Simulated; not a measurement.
Band gap of HfS3 (P2₁/m, No. 11, 8 atoms in the cell; start mp-9922) at several levels of theory

No measured value is used here.

```json
[
 {"level (code)": "PBEsol+SOC", "value (eV)": "0.91 (indirect)"},
 {"level (code)": "dielectric-dependent PBEsol hybrid", "value (eV)": "1.68"},
 {"level (code)": "r²SCAN0", "value (eV)": "2.85"}
]
```

Computed values are for a static lattice. Levels without +SOC have no spin–orbit coupling; where heavier elements are present it shifts gaps, mostly down, and can invert bands.  Values are at the PBE-D3(BJ) cell. Cutoffs and k meshes differ between the levels. The program's density-functional and Hartree–Fock values are scalar-relativistic unless marked +SOC, with PAW data made under PBE.

A start named mp-… is a Materials Project structure, which need not be a measured phase.

The program is an electronic-structure code.
